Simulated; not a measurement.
## CoP: pressure series

Base system: CoP (space group Pnma, No. 62; a = 5.000 Å, b = 3.235 Å, c = 5.469 Å; non-magnetic).

Cell and atoms are relaxed at each pressure.

Computed with PBEsol, PAW, 420 eV (no spin-orbit coupling).

Notes on the quantities. enthalpy: H = E + PV relative to the base's energy.

```tsv
case	density	enthalpy	shortest interatomic distance
base	6.75 g/cm³	–	2.178 Å
pressure −2 GPa	6.69 g/cm³	-0.14 eV/atom	2.183 Å
pressure −1 GPa	[?]	-0.07 eV/atom	[?]
pressure 0.3 GPa	6.76 g/cm³	+0.02 eV/atom	2.177 Å
pressure 0.7 GPa	6.77 g/cm³	+0.05 eV/atom	2.177 Å
pressure 1.5 GPa	6.80 g/cm³	+0.10 eV/atom	2.175 Å
pressure 3 GPa	6.84 g/cm³	+0.21 eV/atom	2.172 Å
pressure 5 GPa	6.90 g/cm³	+0.34 eV/atom	2.168 Å
pressure 7.5 GPa	6.97 g/cm³	+0.51 eV/atom	2.163 Å
pressure 10 GPa	7.04 g/cm³	+0.68 eV/atom	2.159 Å
```

Some entries are withheld; estimate them.


- pressure −1 GPa, density: 6.72 g/cm³
- pressure −1 GPa, shortest interatomic distance: 2.180 Å

Load acts through the strain it causes; cell and atoms are relaxed under it. No phonon test of stability was made. Competing high-pressure phases were not computed. Seeded moments were not kept for the base. The final runs are not spin-polarised.
